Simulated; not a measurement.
**VN under a change: biaxial strain +2.27 %, plane normal [111], relaxed out of plane**

Base system: VN in the rock salt structure (space group Fm-3m, No. 225; a = 4.118 Å; relaxed with 0.1 eV smearing). Axes: x, y, z lie along the cube axes.

Modification: biaxial strain +2.27 %, plane normal [111], relaxed out of plane (Cartesian); in-plane vectors clamped, the third vector and the atoms free.

All numbers come from DFT with PBE, PAW potentials and a 420 eV plane-wave cutoff, without spin-orbit coupling. k-mesh 24×24×24 (Γ-centred); smearing 0.1 eV (Fermi–Dirac).

```csv
quantity,base,changed,shift
volume per atom,8.73 Å³,8.94 Å³,+0.21 Å³
space group,Fm-3m (No. 225),R-3m (No. 166),–
shortest interatomic distance,2.059 Å,2.077 Å,+0.0175 Å
energy relative to the base (free energy F),0 meV/atom,+13 meV/atom,+13 meV/atom
band gap,zero,zero,–
out-of-plane strain,–,-2.06 %,–
ratio −ε⊥/ε∥,–,0.91,–
mean in-plane stress (compression positive),–,-10.7 GPa,–
```

Final structure (turned so that z lies along the plane normal):

```xyz
2
Lattice="2.9780 0.0000 0.0000 1.4890 2.5790 0.0000 1.4890 -0.8597 2.3287" Properties=species:S:1:pos:R:3 pbc="T T T"
N      0.0000     0.0000     0.0000
V      1.4890     0.8597     1.1643
```

Stability against distortions was not tested. Seeded moments were not kept for the base. The final runs are not spin-polarised.
